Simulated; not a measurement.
H on the 1x1 (100) surface of rock-salt NbC (cut with top plane C + Nb), one in a 2x2 cell, energies for each (40.2 Å²). Energies are against ½ H2(g), without zero-point or thermal terms; each row is named by its start.

Method: PBE (plane waves to 420 eV, PAW).

Set-up: 33 atoms, 6.8 Å thick at the start under the adsorbate (thin: gaps and levels are the slab's own); mesh 5x5x1; 0.1 eV smearing; dipole correction on; 16 atoms held, the rest relaxed; each run with such symmetry as its start has; no spin, no spin-orbit, no U, no dispersion correction.

A negative adsorption energy means that the adsorbate is more stable on the surface than in its reference. Heights count from the host atoms within 0.3 Å of the top one.

| starting site | E_ads (eV) | height (Å) | nearest host atom (Å) | bonded to | Δ work function (eV) | lateral drift (Å) |
|---|---|---|---|---|---|---|
| top C | 0.30 | 1.12 | C 1.12 | C | -0.13 | 0.0 |
| top Nb | 0.35 | 1.90 | Nb 1.83 | Nb | 1.16 | 0.0 |
| hollow C-C-Nb-Nb | ___ | 1.43 | Nb 2.11 | 2 Nb | 0.50 | 0.0 |
| bridge C-Nb (span 2.2 Å) | 0.35 | 1.90 | Nb 1.83 | Nb | 1.16 | 1.1 |

Task: Fill in the missing entries.

Result: 
- hollow C-C-Nb-Nb, E_ads (eV): 0.85
